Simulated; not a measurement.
# Response to strain in CaS

The parent structure is CaS in the rock salt structure (space group Fm-3m, No. 225; a = 5.633 Å). Axes: x, y, z lie along the cube axes.

Strains are applied to the cell and any free atomic positions relax; under biaxial strain the out-of-plane vector relaxes too.

Level of theory: Kohn–Sham DFT with the PBEsol functional, run with PAW and 420 eV plane waves, no spin-orbit coupling.

| biaxial strain, plane normal [001], relaxed out of plane (%) | band gap (eV) |
|---|---|
| -3 | 1.99 |
| -2.5 | 2.02 |
| -2 | 2.05 |
| -1.5 | 2.08 |
| -1 | ? |
| -0.5 | 2.13 |
| 0 | 2.16 |

Question: Fit E_g = E₀ + Dε (ε in %) to the rows shown and predict the withheld row.

Answer: Least squares on the printed values gives E₀ = 2.16 eV, D = 56.0 meV per % of strain (largest residual 0.00 eV); this predicts 2.10 eV, and the run gives 2.11 eV, in agreement.

No phonon test of stability was made.
